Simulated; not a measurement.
A structure of bismuthene on bismuthene on bismuthene on bismuthene (facing atoms over hollows or bridges; bismuthene a predicted or substrate-bound sheet, here free) off equilibrium:

```xyz
8
Lattice="4.2788 0.0000 0.0000 -2.1394 3.7055 0.0000 0.0000 0.0000 35.0100" Properties=species:S:1:pos:R:3 pbc="T T T"
Bi     0.0000     2.4703     9.0000
Bi     2.1394     1.2352    10.7400
Bi     0.0000     0.0000    14.0900
Bi     2.1394     1.2352    15.8300
Bi     0.0000     2.4703    19.1800
Bi     2.1394     1.2352    20.9200
Bi     0.0000     0.0000    24.2700
Bi     2.1394     1.2352    26.0100
```

Computed with PBE+D3(BJ) (plane waves to 420 eV, PAW). Spin–orbit coupling is left out. Its k-point mesh 9×9×1, Fermi–Dirac width 0.01 eV. A dipole correction is on.

### Question
What forces act on the atoms (eV/Å, in the order given)?

### Answer
```tsv
atom	Fx	Fy	Fz
Bi1	0.000	0.000	-0.007
Bi2	0.000	0.000	0.238
Bi3	0.000	0.000	-0.183
Bi4	0.000	0.000	0.199
Bi5	0.000	0.000	-0.200
Bi6	0.000	0.000	0.182
Bi7	0.000	0.000	-0.244
Bi8	0.000	0.000	0.015
```
